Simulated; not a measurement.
Chalcopyrite LiInTe₂ was calculated with RPBE (PAW).

Run with plane-wave cutoff 520 eV, 8×8×8 k mesh, Fermi–Dirac smearing 0.01 eV, scalar-relativistic PAW data made under PBE.

Energies at three volumes about the minimum:

| V (Å³/atom) | E − E_lowest (meV/atom) |
|---|---|
| 35.056 | 0.93 |
| 35.772 | 0.00 |
| 36.487 | 0.94 |

Problem. Fit a parabola by hand: where is the minimum, and what is the bulk modulus?

Solution. Slopes: (0.00 − 0.93)/(35.772 − 35.056) = -1.299 and (0.94 − 0.00)/(36.487 − 35.772) = 1.315 meV/Å³. Curvature E″ = 2 × (1.315 − (-1.299))/(36.487 − 35.056) = 3.653 meV/Å⁶. From the middle of the first interval, the slope vanishes at V0 = 35.4140 − (-1.299)/3.653 = 35.770 Å³/atom. B = V0 E″ = 35.770 × 3.653 meV/Å³ × 0.1602 GPa per meV/Å³ = 20.9 GPa. The full Birch–Murnaghan fit to all volumes gives V0 = 35.758 Å³/atom and B0 = 20.9 GPa.

Shape and atoms are relaxed at each volume.

Note: the cell is over a tenth larger than the published one (another phase or state, or a fault of the published cell, is possible); the bulk modulus comes from volumes at which shape and atoms were relaxed.

The program is a quantum-chemistry and plane-wave code.
